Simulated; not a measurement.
Electron-phonon data for K (Fm-3m)

Here is the system:

```yaml
crystal:
  lattice:
    - [0.00000, 2.57720, 2.57720]
    - [2.57720, 0.00000, 2.57720]
    - [2.57720, 2.57720, 0.00000]
  atoms:
    - { symbol: K, position: [0.00000, 0.00000, 0.00000] }
```

The numbers are results of PBEsol, DFPT electron-phonon coupling, linearised Boltzmann equation (plane waves, PAW, scalar-relativistic), not measurements. Condition of this run: hydrostatic pressure 10 GPa (the target of the relaxation). How the cell was made: relaxed with this functional, without spin-orbit coupling, then loaded as said.

```yaml
resistivity at 250 K: 4.7 μΩ·cm
resistivity at 77 K: 1.22 μΩ·cm
resistivity times mean free path for one path shared by all states (from the Fermi surface's area): 12.8 ×10⁻¹⁶ Ω·m²
drude_plasma_energy: 4.8 eV
Hall coefficient at 250 K: -19.5 ×10⁻¹¹ m³/C
```

A metal at this level (no band gap). Only scattering by harmonic phonons is included (no impurities, grain boundaries, electron-electron scattering or thermal expansion). Spin-orbit coupling is left out. Halving the electron mesh (28x28x28) moves the resistivity by 3 % at 250 K and by 4 % at 77 K. Smearing 0.20 eV; phonons on a 5x5x5 q mesh, which this run doesn't test and which matters most at low temperature.

K (Fm-3m) is not the form stable at room temperature and pressure; it is a metastable, high-pressure, high- or low-temperature or hypothetical form.
